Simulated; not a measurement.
# Cd(Te,S) alloys, zinc blende start, 16-atom cells

Cells and atoms relaxed. Order is of the mixed sites (0 random, negative unlike neighbours favoured); cells of high symmetry are ordered arrangements. Cells 1 to 3 are one arrangement in three orientations, so their agreement says nothing of the spread between arrangements. The first shell is near random in all four cells, but the second is ordered (-0.6 in cells 1 to 3, -0.33 in cell 4), so the gaps needn't be those of a random alloy. Sheared cells and those that changed their type are left out. Enthalpies are against end members in the zinc blende type. The zinc blende type need not be the stable form of CdS, so that mixing against the stable forms can cost more.

All values below come from PBE (plane waves to 420 eV, PAW). At this level the zinc blende end members have gaps of 0.58 eV (CdTe) and 1.04 eV (CdS). Spin–orbit coupling is left out; with elements this heavy it can move edges by tenths of an eV.

```tsv
site fractions	space group	order in the first shell	volume (Å³/atom)	mixing enthalpy (meV a site of the first mixed sublattice)	PBE gap (eV)
(1) Te 0.625, S 0.375	R3m	-0.07	32.19	86	0.14
(2) Te 0.625, S 0.375	R3m	-0.07	32.19	86	0.14
(3) Te 0.625, S 0.375	R3m	-0.07	32.19	86	0.14
(4) Te 0.750, S 0.250	Amm2	-0.11	33.50	65	(withheld)
```

### Question
Complete the blanks.

### Answer

- (4) Te 0.750, S 0.250, PBE gap (eV): 0.23
